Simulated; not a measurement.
Start of a relaxation of Sc-slab on WS2 (a run towards one local minimum of the spacing) (WS2 trigonal-prismatic (1H); facing atoms over hollows or bridges; layers strained to one cell):

```
CELL_PARAMETERS angstrom
      3.15936     0.00000     0.00000
     -1.57968     2.73608     0.00000
      0.00000     0.00000    31.69000
ATOMIC_POSITIONS crystal
  S  0.66667 0.33333 0.28400
  W  0.33333 0.66667 0.33354
  S  0.66667 0.33333 0.38309
  Sc 0.33333 0.66667 0.47460
  Sc 0.66667 0.33333 0.55506
  Sc 0.33333 0.66667 0.63553
  Sc 0.66667 0.33333 0.71600
```

Level of theory: PBE+D3(BJ) (plane waves to 420 eV, PAW). Scalar-relativistic, without spin–orbit coupling. Its k-point mesh 15×15×1, Fermi–Dirac width 0.05 eV. A dipole correction is on.

Held fixed: the whole cell; x and y of atoms 6, 7 are held; free forces relaxed under 0.012 eV/Å.

Problem. What does it relax into, and how much energy is released?

Solution. The energy falls by 0.742 eV, and the end has space group P3m1, which the start had and the run cannot lower; the largest move of an atom within the cell is 0.593 Å (S3).

```
CELL_PARAMETERS angstrom
      3.15936     0.00000     0.00000
     -1.57968     2.73608     0.00000
      0.00000     0.00000    31.69000
ATOMIC_POSITIONS crystal
  S  0.66667 0.33333 0.29955
  W  0.33333 0.66667 0.34888
  S  0.66667 0.33333 0.40181
  Sc 0.33333 0.66667 0.45901
  Sc 0.66667 0.33333 0.54246
  Sc 0.33333 0.66667 0.62455
  Sc 0.66667 0.33333 0.70556
```
